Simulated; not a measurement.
The reference is ZrB₂ (space group P6/mmm, No. 191; a = 3.171 Å, c = 3.542 Å; relaxed with 0.1 eV smearing). Axes: x lies along a and z along c of the hexagonal cell.

Calculations: PBE (plane waves to 420 eV, PAW, spin-orbit coupling left out).

For the base:

The shortest interatomic distance is 1.831 Å.

Now apply this change: the cell is stretched by 3.00 % along x with no lateral relaxation; the atoms relax in the strained cell.

What does the calculation give for the stress, energy relative to the base and shortest interatomic distance after the change?

The stress (xx, yy, zz, yz, xz, xy; compression positive) is (-15.3, -1.5, -3.3, 0.0, 0.0, 0.0) GPa; the energy increases by 15 meV/atom; the shortest interatomic distance falls by 0.007 Å (1.831 Å → 1.824 Å).

No phonon test of stability was made. All final runs are without spin polarisation.

The program is a first-principles code.
